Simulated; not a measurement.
```yaml
crystal:
  lattice:
    - [0.00000, 3.21062, 3.24273]
    - [3.21062, 0.00000, 3.24273]
    - [3.21062, 3.21062, 0.00000]
  atoms:
    - { symbol: Mg, position: [0.25000, 0.25000, 0.25000] }
    - { symbol: Mg, position: [0.75000, 0.75000, 0.75000] }
    - { symbol: Ge, position: [0.00000, 0.00000, 0.00000] }
```

No spin polarisation.

The values are results of PBE (PAW; 420 eV plane waves; without spin-orbit coupling), not measurements. Settings: 9×9×9 k-points, 0.05 eV Fermi–Dirac smearing.

### Question
Predict the smallest direct gap and band gap.

### Answer
The smallest direct gap is 0.88 eV and the band gap is 0.15 eV.

The cells carry an imposed strain or load. Whether these cells are dynamically stable was not tested. The cell was made from Mg2Ge in the anti-fluorite structure (space group Fm-3m, No. 225) by this change: uniaxial strain ε_zz = +1.00 %. A zero or small gap of Mg2Ge can be the functional's error rather than a property of the material.
